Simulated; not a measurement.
**Element substitutions in GaN**

Base system: GaN in the wurtzite structure (space group P6_3mc, No. 186).

```cif
data_Ga2N2
_chemical_formula_sum 'Ga2 N2'
_space_group_name_H-M_alt 'P 1'
_space_group_IT_number 1
_cell_length_a 3.18312
_cell_length_b 3.18312
_cell_length_c 5.18363
_cell_angle_alpha 90.000
_cell_angle_beta 90.000
_cell_angle_gamma 120.000
loop_
_space_group_symop_operation_xyz
  'x, y, z'
loop_
_atom_site_label
_atom_site_type_symbol
_atom_site_fract_x
_atom_site_fract_y
_atom_site_fract_z
_atom_site_occupancy
Ga1 Ga 0.66667 0.33333 0.00099 1
Ga2 Ga 0.33333 0.66667 0.50099 1
N1 N 0.66667 0.33333 0.62421 1
N2 N 0.33333 0.66667 0.12421 1
```

Each row replaces one element on all its sites; cell and atoms are relaxed.

Method: Kohn–Sham DFT with the r2SCAN functional, run with PAW and 500 eV plane waves, no SOC.

```tsv
case	band gap	lattice parameter a
base	2.35 eV	3.183 Å
N → C	zero	3.220 Å
N → P	1.74 eV	3.842 Å
Ga → Ge	zero	3.056 Å
```

Whether these cells are dynamically stable was not tested. As relaxed here, GaC and GeN are hypothetical phases, not in the database extracts checked. For GaP in this form, whether it has been made was not checked. All final runs are without spin polarisation. GeN changed shape or symmetry markedly on relaxing and may have left the parent's structure type. This is not the structure that GaP has at room temperature and ambient pressure.
